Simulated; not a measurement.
We consider antifluorite K₂O, described by LDA (PAW).

Settings: plane-wave cutoff 520 eV, 10×10×10 k mesh, Fermi–Dirac smearing 0.01 eV, scalar-relativistic PAW data made under PBE.

Cell (relaxed at this level):

```
K2O
1.0
    0.00000     3.09118     3.09118
    3.09118     0.00000     3.09118
    3.09118     3.09118     0.00000
K O
2 1
Direct
  0.25000   0.25000   0.25000
  0.75000   0.75000   0.75000
  0.00000   0.00000   0.00000
```

**Question.** Predict the bulk modulus B0, band gap, smallest direct gap on the k points sampled and pressure derivative B′ of the bulk modulus.

**Answer.** 
- bulk modulus B0: 38.0 GPa
- band gap: 2.01 eV (indirect)
- smallest direct gap on the k points sampled: 2.69 eV
- pressure derivative B′ of the bulk modulus: 4.5

Computed values are for the static lattice.

The program is a first-principles code.
